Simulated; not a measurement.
**Short convergence ladders for TiAl (P4/mmm, 2 atoms in the cell)**

```xyz
2
Lattice="2.8441 0.0000 0.0000 0.0000 2.8441 0.0000 0.0000 0.0000 4.0903" Properties=species:S:1:pos:R:3 pbc="T T T"
Ti     0.0000     0.0000     0.0000
Al     1.4221     1.4221     2.0452
```

Base method: PBE, PAW files (plane waves).

Base settings: basis.ecutwfc = 420 eV; kpoints.mp_grid.grid = 12 12 8; hamiltonian.xc = pbe; hamiltonian.pseudopotentials = {kind: paw} (the program's default PAW files); scf.occupations.method = gaussian; scf.occupations.width = 0.1 eV.

The count of work is k-points × plane waves × bands × iterations; it is no time. Core times come from one kind of shared machine, to one figure; runs under 30 s give none.

**Zone-centre phonons against the cutoff**

In this ladder: phonons.method = dfpt.

The mesh stays at the base's, so the ladder's end is converged at best in this setting alone.

Frequencies are those of the unrelaxed cell, without the LO-TO term of polar crystals.

Only quantities that move along the ladder and can be compared are tabulated.

| basis.ecutwfc | highest zone-centre frequency (cm⁻¹) |
|---|---|
| 210 eV | 249.0 |
| 250 eV | 312.9 |
| 295 eV | 296.3 |
| 355 eV | 293.4 |
| 420 eV | 293.5 |
| 505 eV | 293.5 |
| 630 eV | 293.5 |

Coarsest basis.ecutwfc that holds the highest zone-centre frequency within 10 cm⁻¹ of the last step, with all finer ones: 295 eV; the step before is off by 19 cm⁻¹.

**The q mesh of the phonons**

In this ladder: kpoints.mp_grid.grid = 12 12 12; phonons.method = dfpt.

Only quantities that move along the ladder and can be compared are tabulated.

Thermal sums run over frequencies interpolated from this q mesh.

| phonons.qmesh | zero-point energy (meV/atom) | vibrational free energy at 300 K (meV/atom) | core time / last (rough) |
|---|---|---|---|
| 1 1 1 | 34.27 | -9.84 | 0.03 |
| 2 2 2 | 42.65 | 8.30 | 0.2 |
| 3 3 3 | 42.75 | 8.30 | 0.4 |
| 4 4 4 | 42.54 | 7.58 | 1 |

Coarsest phonons.qmesh that holds the zero-point energy within 0.5 meV/atom of the last step, with all finer ones: 2 2 2, at about 0.2 of the last step's time; the step before is off by 8.3 meV/atom.

Coarsest phonons.qmesh that holds the vibrational free energy at 300 K within 2 meV/atom of the last step, with all finer ones: 2 2 2, at about 0.2 of the last step's time; the step before is off by 17 meV/atom.

**The size of a vacancy's supercell**

On TiAl (P4/mmm, 4 atoms in the cell), and larger cells.

Steps: 2 x 1 x 1 supercell, one Ti atom taken out, nothing relaxed; 2 x 2 x 1 supercell, one Ti atom taken out, nothing relaxed; and so on, with the mesh thinned in proportion.

Only quantities that move along the ladder and can be compared are tabulated.

| atoms | energy of the cell with the vacancy less the whole one (holds the removed atom on the program's zero: only its change counts) (eV) | count of work / last | core time / last (rough) |
|---|---|---|---|
| 4 | 2501.897 | 0.057 | – |
| 8 | 2501.593 | 0.092 | – |
| 16 | 2501.675 | 0.22 | 0.2 |
| 24 | 2501.715 | 0.59 | 0.4 |
| 36 | 2501.753 | 0.67 | 0.4 |
| 54 | 2501.745 | 1.0 | 1 |

Smallest size that holds the energy of the cell with the vacancy less the whole one (holds the removed atom on the program's zero: only its change counts) within 0.1 eV of the last step, with all finer ones: 16, at 0.22 of the last step's count of work and about 0.2 of the last step's time; the step before is off by 0.15 eV.

On the base run: the starting cell has typed, rounded lattice constants, without a prior relaxation at this level. Its lattice was rescaled by up to half a per cent. Spin polarisation is off.

Left out of this page: 1 run of the series stopped by limits of time or memory.

Keys are those of the program.
